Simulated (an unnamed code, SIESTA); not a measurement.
A SIESTA input for a self-consistent single point of InNi3N (Pm-3m, 5 atoms in the cell) (DFT, LDA PW92, numerical atomic orbitals DZP, PseudoDojo LDA standard norm-conserving potentials (rewritten from UPF to PSML)):

```
# files in the folder: In.psml Ni.psml N.psml (PseudoDojo LDA standard)
SystemName  InNi3N
SystemLabel inni3n

NumberOfAtoms                5
NumberOfSpecies              3
%block ChemicalSpeciesLabel
  1 49 In
  2 28 Ni
  3 7 N
%endblock ChemicalSpeciesLabel
LatticeConstant              3.763063 Ang
%block LatticeVectors
     1.000000000    0.000000000    0.000000000
     0.000000000    1.000000000    0.000000000
     0.000000000    0.000000000    1.000000000
%endblock LatticeVectors
AtomicCoordinatesFormat      Ang
%block AtomicCoordinatesAndAtomicSpecies
     0.000000000    0.000000000    0.000000000  1
     1.881531500    1.881531500    0.000000000  2
     0.000000000    1.881531500    1.881531500  2
     1.881531500    0.000000000    1.881531500  2
     1.881531500    1.881531500    1.881531500  3
%endblock AtomicCoordinatesAndAtomicSpecies

XC.functional                LDA
XC.authors                   PW92
PAO.BasisSize                DZP
PAO.EnergyShift              0.01 Ry
MeshCutoff                   300 Ry
%block kgrid.MonkhorstPack
    9   0   0  0.0
    0   9   0  0.0
    0   0   9  0.0
%endblock kgrid.MonkhorstPack
OccupationFunction           MP
OccupationMPOrder            0
ElectronicTemperature        1160.45 K

MaxSCFIterations             150
SCF.Mixer.Method             Pulay
SCF.Mixer.Weight             0.2
SCF.Mixer.History            8
SCF.DM.Tolerance             1.0E-04
Diag.ParallelOverK           true
WriteForces                  true
```

Task: Translate this input to the unnamed code.

Result: This is the input that was run; spellings and numerical settings could be chosen otherwise.

Unnamed-code input:
```yaml
crystal:
  lattice:
    - [3.76306300, 0.00000000, 0.00000000]
    - [0.00000000, 3.76306300, 0.00000000]
    - [0.00000000, 0.00000000, 3.76306300]
  atoms:
    - { symbol: In, position: [0.00000000, 0.00000000, 0.00000000] }
    - { symbol: Ni, position: [0.50000000, 0.50000000, 0.00000000] }
    - { symbol: Ni, position: [0.00000000, 0.50000000, 0.50000000] }
    - { symbol: Ni, position: [0.50000000, 0.00000000, 0.50000000] }
    - { symbol: N, position: [0.50000000, 0.50000000, 0.50000000] }
basis:
  ecutwfc: 30.9 Ry
kpoints:
  mp_grid:
    grid: [9, 9, 9]
hamiltonian:
  xc: lda
  pseudopotentials:
    paw: { folder: ./paw }
    kind: paw
scf:
  occupations:
    method: gaussian
    width: 0.0073 Ry
output:
  forces: true
  eigenvalues: true
  stress: true
```

Basis settings and potentials, where a program has them, do not carry over. This input uses DFT, LDA (PW92), plane waves, PAW files made with PBE. LDA parametrisations can differ slightly between programs. The width in Ry is rounded to four decimals. Both were run: pressure 2.05 GPa in SIESTA and 2.78 in the unnamed code. The unnamed code's pressure is the one without its finite-basis correction.

On the unnamed code: the starting cell comes from a database of computed structures (which also holds hypothetical and non-ambient phases and stackings), without a prior relaxation at this level. For this run, on top of that: lattice scaled by 0.98. Spin polarisation is off, so a magnetic state, if there is one, cannot be reached.

On SIESTA: the starting cell comes from a database of computed structures (which also holds hypothetical and non-ambient phases and stackings), without a prior relaxation at this level. For this run, on top of that: lattice scaled by 0.98. Spin polarisation is off, so a magnetic state, if there is one, cannot be reached. Values carry the incompleteness of an atom-centred basis.
